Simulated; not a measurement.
Functionals compared on the unreconstructed (111) surface of rock-salt TiN (cut with top plane N), in the program (plane waves, PAW). The structure was relaxed with PBE; the other rows are single points on it. Cutoff 420 eV (500 eV for r2SCAN).

Model: 28-atom slab in a 2x2 surface cell, with N planes on both faces and so of composition Ti3N4 (its charges balance as Ti4+ and N3-, which allows a gap; bulk TiN is a metal), 6.9 Å thick at the start (thin: gaps and levels are the slab's own), 5x5x1 mesh, Fermi-Dirac 0.1 eV, dipole correction, 12 atoms held, the rest relaxed; start symmetry kept, larger cells not searched; no spin, no spin-orbit, no U. These notes are the PBE run's.

```json
[
 {"functional": "PBE", "gap of the slab on its k-mesh (eV)": "1.09", "highest filled level below the top vacuum level (eV)": "7.64", "rough cost of the single point": "–"},
 {"functional": "RPBE", "gap of the slab on its k-mesh (eV)": "1.11", "highest filled level below the top vacuum level (eV)": "7.51", "rough cost of the single point": "about 50 core-seconds (a rough figure)"},
 {"functional": "r2SCAN", "gap of the slab on its k-mesh (eV)": "1.34", "highest filled level below the top vacuum level (eV)": "8.05", "rough cost of the single point": "roughly 110 core-seconds"}
]
```

The program is an electronic-structure code.
